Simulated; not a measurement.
# How the band gap of perovskite-rhombo BaTiO3 (model structure) moves with the method

No measured value is used here.

```
level (code)     value (eV)  cell (Å³/atom)
---------------  ----------  --------------
LDA           2.15           12.28
PBEsol        2.32           12.70
r²SCAN        2.88           13.03
```

Computed values are for a static lattice. Spin–orbit coupling is included only where a level's name says +SOC; with heavier elements it mostly lowers gaps and can invert bands.  LDA, PBEsol, r²SCAN: the gap is read on the k mesh or supercell of the run alone and can be too large. Each level is taken at its own relaxed cell. The program's density-functional and Hartree–Fock values are scalar-relativistic unless marked +SOC, with PAW data made under PBE.

A model structure was made by putting elements into a prototype or built by hand; it is no filed structure, need not be a known phase, and can be a saddle point held by its symmetry.

The program is a first-principles code.
